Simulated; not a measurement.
We consider BiOF (P4/nmm, No. 129), described by G0W0@PBEsol (unnamed code hard PAW, contour deformation).

The cell has the measured lattice parameters. Conventional cell: a = 3.7560 Å, b = 3.7560 Å, c = 6.2340 Å, α = 90.00°, β = 90.00°, γ = 90.00°.

The quasiparticle gap at Γ at a fixed k mesh 2×2×2:

| response cutoff | value (eV) |
|---|---|
| 150 eV, 674 empty bands | 5.322 |
| 200 eV, 1038 empty bands | 5.377 |
| 250 eV, 1450 empty bands | 5.405 |
| 300 eV, 1906 empty bands | 5.420 |

Task: Taking the value to converge with the response cutoff E as E^(−3/2), extrapolate from the last two rows.

Result: With y = y∞ + c/w and weights w = 3953 and 5196 for the last two rows, y∞ = (w2 y2 − w1 y1)/(w2 − w1) = (5196 × 5.420 − 3953 × 5.405)/1243 = 5.468 eV, which lies 0.048 beyond the last row. Successive pairs of rows give 5.479, 5.475, 5.468. The limit also hangs on the law assumed, so its last digits aren't firm.

The other settings are not extrapolated, so this is the limit in one setting alone.

At the last cutoff the smallest gap on this mesh is 4.51 eV, with an edge away from Γ.

Spin–orbit coupling is not included; with these elements it can move the gap by several tenths of an eV or more.

Note: filled d or f shells below the valence bands can shift G0W0 gaps through exchange with them, which wasn't tested here.
